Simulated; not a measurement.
Defect migration in K2GeF6 (P-3m1): interstitial K, charge state +1. All values below come from PBE, PAW (plane waves to 420 eV).

Cell of 72 host sites held at the relaxed PBE lattice; the Γ point alone; Fermi-Dirac width 0.01 eV, spin-restricted; finite-size errors left in. No zero-point or tunnelling terms. The charge state is imposed; whether it is stable for some Fermi level was not computed. Sites that were not tried may lie lower.

Barriers: single points on a 2×2×2 k-point mesh shifted by half a step along c at the bands' geometries.

The step: a concerted move, in which K travels most (a rearrangement that moves the defect's centre by under 1 Å). Atoms about the jump, Cartesian Å from the middle of the jump, before and after:

```
atom     x0     y0     z0     x1     y1     z1
----  -----  -----  -----  -----  -----  -----
K1    -0.25  -0.42   0.00   0.25   0.42   0.00
F2     1.29   1.01   1.45   1.75   0.87   1.88
F3     0.11  -1.95   1.88  -0.23  -1.63   1.45
F4    -1.77  -0.84  -1.88  -1.34  -0.98  -1.45
F5     0.17   1.65  -1.45  -0.15   1.95  -1.88
K6     2.01  -1.01  -1.72   1.89  -1.24  -1.72
K7    -1.93   1.27   1.67  -2.05   1.03   1.67
F8    -0.14  -2.79  -1.19  -0.01  -3.24  -1.39
F9     2.79   1.63  -1.39   2.35   1.51  -1.19
F10   -0.03   3.28   1.38   0.10   2.80   1.18
F11   -2.38  -1.48   1.18  -2.85  -1.62   1.38
F12    2.98  -1.66   0.88   2.93  -1.76   0.88
```

Question: Predict the transition state.

Answer: 
```tsv
atom	x	y	z
K1	0.01	0.00	-0.01
F2	1.58	0.91	1.66
F3	-0.02	-1.80	1.68
F4	-1.63	-0.86	-1.67
F5	-0.05	1.83	-1.68
K6	1.98	-1.14	-1.78
K7	-2.02	1.15	1.71
F8	-0.08	-2.93	-1.25
F9	2.53	1.55	-1.28
F10	0.03	2.98	1.24
F11	-2.60	-1.53	1.27
F12	2.97	-1.72	0.84
```
It lies 0.088 eV above the start and 0.088 eV above the end. The saddle point's order was not checked, and it lies on a symmetry element of the cell, where a band can be held.
